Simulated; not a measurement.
# TlCl, response to strain

The parent structure is TlCl in the CsCl type structure (space group Pm-3m, No. 221; a = 3.900 Å). Axes: x, y, z lie along the cube axes.

Strains are applied to the cell and any free atomic positions relax; under biaxial strain the out-of-plane vector relaxes too.

The values are results of PBE (PAW; 420 eV plane waves; scalar-relativistic without spin-orbit coupling), not measurements.

Notes on the quantities. pressure: mean of the normal stresses, compression positive.

```json
[
 {"case": "base", "gap character": "–", "pressure": "0.00 GPa", "smallest direct gap": "2.20 eV", "ratio −ε⊥/ε∥": "–"},
 {"case": "biaxial strain −3.00 %, plane normal [001], relaxed out of plane", "gap character": "indirect, Z → X", "pressure": "0.93 GPa", "smallest direct gap": "(withheld)", "ratio −ε⊥/ε∥": "0.73"},
 {"case": "biaxial strain −2.50 %, plane normal [001], relaxed out of plane", "gap character": "indirect, Z → X", "pressure": "0.77 GPa", "smallest direct gap": "2.05 eV", "ratio −ε⊥/ε∥": "0.72"},
 {"case": "biaxial strain −2.00 %, plane normal [001], relaxed out of plane", "gap character": "indirect, Z → X", "pressure": "0.61 GPa", "smallest direct gap": "2.08 eV", "ratio −ε⊥/ε∥": "0.71"},
 {"case": "biaxial strain −1.50 %, plane normal [001], relaxed out of plane", "gap character": "indirect, Z → X", "pressure": "0.45 GPa", "smallest direct gap": "2.11 eV", "ratio −ε⊥/ε∥": "0.69"},
 {"case": "biaxial strain −1.00 %, plane normal [001], relaxed out of plane", "gap character": "indirect, Z → X", "pressure": "0.30 GPa", "smallest direct gap": "2.14 eV", "ratio −ε⊥/ε∥": "0.68"},
 {"case": "biaxial strain +0.50 %, plane normal [001], relaxed out of plane", "gap character": "indirect, X → Z", "pressure": "-0.15 GPa", "smallest direct gap": "2.19 eV", "ratio −ε⊥/ε∥": "–"},
 {"case": "biaxial strain +1.00 %, plane normal [001], relaxed out of plane", "gap character": "indirect, X → Z", "pressure": "(withheld)", "smallest direct gap": "2.18 eV", "ratio −ε⊥/ε∥": "(withheld)"},
 {"case": "biaxial strain +2.00 %, plane normal [001], relaxed out of plane", "gap character": "indirect, X → Z", "pressure": "-0.57 GPa", "smallest direct gap": "2.16 eV", "ratio −ε⊥/ε∥": "0.61"},
 {"case": "biaxial strain +3.00 %, plane normal [001], relaxed out of plane", "gap character": "indirect, X → Z", "pressure": "-0.84 GPa", "smallest direct gap": "2.15 eV", "ratio −ε⊥/ε∥": "0.58"}
]
```

Task: Fill in the withheld entries from the trend.

Result: 
- biaxial strain −3.00 %, plane normal [001], relaxed out of plane, smallest direct gap: 2.02 eV
- biaxial strain +1.00 %, plane normal [001], relaxed out of plane, pressure: -0.29 GPa
- biaxial strain +1.00 %, plane normal [001], relaxed out of plane, ratio −ε⊥/ε∥: 0.64

Spin-orbit coupling, missing from the scalar runs, can matter with Tl. Whether these cells are dynamically stable was not tested. Labels are those of the standard path for the cell's own space group.
